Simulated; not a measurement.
## RuSi: response to strain

Base system: RuSi (space group P2_13, No. 198).

```
RuSi
1.0
    4.73591     0.00000     0.00000
    0.00000     4.73591     0.00000
    0.00000     0.00000     4.73591
Ru Si
4 4
Direct
  0.12921   0.12921   0.12921
  0.62921   0.37079   0.87079
  0.87079   0.62921   0.37079
  0.37079   0.87079   0.62921
  0.83761   0.83761   0.83761
  0.33761   0.66239   0.16239
  0.16239   0.33761   0.66239
  0.66239   0.16239   0.33761
```

Cartesian axes are those of the cell as printed.

Strains are applied to the cell and any free atomic positions relax; under biaxial strain the out-of-plane vector relaxes too; under stress the whole cell relaxes.

Level of theory: PBE, no spin-orbit coupling.

```csv
case,band gap,gap character,volume per atom,space group
base,0.23 eV,–,13.28 Å³,P2_13 (No. 198)
"biaxial strain −0.33 %, plane normal [001], relaxed out of plane",0.21 eV,"indirect, Γ–Z (40 % along) → k = (0.200, 0.300, 0) in the run's primitive reciprocal basis",13.24 Å³,P2_12_12_1 (No. 19)
"biaxial strain −4.80 %, plane normal [111], relaxed out of plane",0.06 eV,"indirect, Γ–T (30 % along) → k = (0.100, 0.200, -0.200) in the run's primitive reciprocal basis",12.48 Å³,R3 (No. 146)
"uniaxial stress, 8 GPa compression along x",(withheld),–,(withheld),P2_12_12_1 (No. 19)
tensor shear ε_xy = +0.56 %,0.22 eV,"indirect, B–Γ (60 % along) → Γ–A (50 % along)",13.28 Å³,P2_1 (No. 4)
"uniaxial stress, 1 GPa compression along x",0.21 eV,"indirect, k = (0, 0, 0.200) in the run's primitive reciprocal basis → k = (0.300, 0, 0.200) in the run's primitive reciprocal basis",13.26 Å³,P2_12_12_1 (No. 19)
```

Question: What belongs in the blanks?

Answer: 
- uniaxial stress, 8 GPa compression along x, band gap: zero
- uniaxial stress, 8 GPa compression along x, volume per atom: 13.15 Å³

Stability under load was not tested beyond the relaxation. The final runs are not spin-polarised. A zero or small gap of RuSi can be the functional's error rather than a property of the material. Labels are those of the standard path for the cell's own space group.
